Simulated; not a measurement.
Start of a relaxation of (Ga,Zn)(N,O) alloy cell GaZnNO (wurtzite start), prepared with a machine-learned potential:

```yaml
crystal:
  lattice:
    - [6.52264, 0.00000, 0.00000]
    - [0.00000, 5.64070, 0.00028]
    - [0.00000, 0.00026, 5.27383]
  atoms:
    - { symbol: Zn, position: [0.99754, 0.34506, 0.98991] }
    - { symbol: Zn, position: [0.50246, 0.34506, 0.98991] }
    - { symbol: Ga, position: [0.25000, 0.81633, 0.99713] }
    - { symbol: Zn, position: [0.75000, 0.82214, 0.00099] }
    - { symbol: Ga, position: [0.25000, 0.15609, 0.49645] }
    - { symbol: Zn, position: [0.75000, 0.14976, 0.50084] }
    - { symbol: Ga, position: [0.50141, 0.68129, 0.50815] }
    - { symbol: Ga, position: [0.99858, 0.68129, 0.50815] }
    - { symbol: O, position: [0.01665, 0.33833, 0.39016] }
    - { symbol: O, position: [0.48335, 0.33833, 0.39016] }
    - { symbol: N, position: [0.25000, 0.83922, 0.37145] }
    - { symbol: N, position: [0.75000, 0.81900, 0.38223] }
    - { symbol: O, position: [0.25000, 0.15307, 0.86496] }
    - { symbol: O, position: [0.75000, 0.17145, 0.88082] }
    - { symbol: N, position: [0.49081, 0.67179, 0.86835] }
    - { symbol: N, position: [0.00919, 0.67179, 0.86835] }
```

Level of theory: PBE (plane waves to 420 eV, PAW). Scalar-relativistic, without spin–orbit coupling. Its k-point mesh 3×4×4, Fermi–Dirac width 0.01 eV.

Held fixed: nothing of the cell; free forces relaxed under 0.03 eV/Å.

### Question
What does it relax into, and how much energy is released?

### Answer
The energy falls by 0.023 eV, and the end has space group Pm, which the start had and the run cannot lower.

```yaml
crystal:
  lattice:
    - [6.52832, 0.00000, 0.00000]
    - [0.00000, 5.62482, 0.00600]
    - [0.00000, 0.00561, 5.29337]
  atoms:
    - { symbol: Zn, position: [0.99519, 0.34720, 0.98949] }
    - { symbol: Zn, position: [0.50481, 0.34720, 0.98949] }
    - { symbol: Ga, position: [0.25000, 0.81903, 0.99542] }
    - { symbol: Zn, position: [0.75000, 0.81864, 0.00227] }
    - { symbol: Ga, position: [0.25000, 0.16002, 0.49827] }
    - { symbol: Zn, position: [0.75000, 0.14603, 0.50648] }
    - { symbol: Ga, position: [0.50142, 0.67972, 0.50789] }
    - { symbol: Ga, position: [0.99858, 0.67972, 0.50789] }
    - { symbol: O, position: [0.01441, 0.33751, 0.38961] }
    - { symbol: O, position: [0.48559, 0.33751, 0.38961] }
    - { symbol: N, position: [0.25000, 0.83913, 0.36844] }
    - { symbol: N, position: [0.75000, 0.81662, 0.38023] }
    - { symbol: O, position: [0.25000, 0.15300, 0.86303] }
    - { symbol: O, position: [0.75000, 0.17108, 0.88362] }
    - { symbol: N, position: [0.49122, 0.67378, 0.86814] }
    - { symbol: N, position: [0.00878, 0.67378, 0.86814] }
```
